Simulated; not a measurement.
Candidates (primitive cells; geometry: relaxed with this functional, without spin-orbit coupling):
A. TaNi$_{3}$ (I4/mmm), a = b = 4.486 Å, c = 3.587 Å, α = β = 66.43°, γ = 47.13°
B. YAl2 (Fd-3m), a = b = c = 5.521 Å, α = β = γ = 60.00°
C. NbO (Pm-3m), a = 4.1907 Å, b = 4.1907 Å, c = 4.1907 Å, α = 90.00°, β = 90.00°, γ = 90.00°

Question: Order them by mean free path at 300 K (highest first) at the level PBEsol, DFPT electron-phonon coupling, linearised Boltzmann equation.

Answer: A (14.6 nm), C (9.1 nm), B (6.3 nm)

Metals; harmonic phonons alone scatter; means over directions. The mean free path is weighted by the current that each state carries. Halving the electron mesh moves these values by up to 5 %; q meshes are mostly untested. Some of the runs warned that the eigensolver left states short of its tolerance. Spin-orbit coupling is left out.

Formula and space group known from diffraction (Crystallography Open Database), not checked to be the room-temperature form: NbO (Pm-3m), TaNi3 (I4/mmm). Treated as nonmagnetic (a ferromagnetic start lost its moment, other orders weren't tried): TaNi3 (I4/mmm). The missing spin-orbit coupling matters most for TaNi3 (I4/mmm).
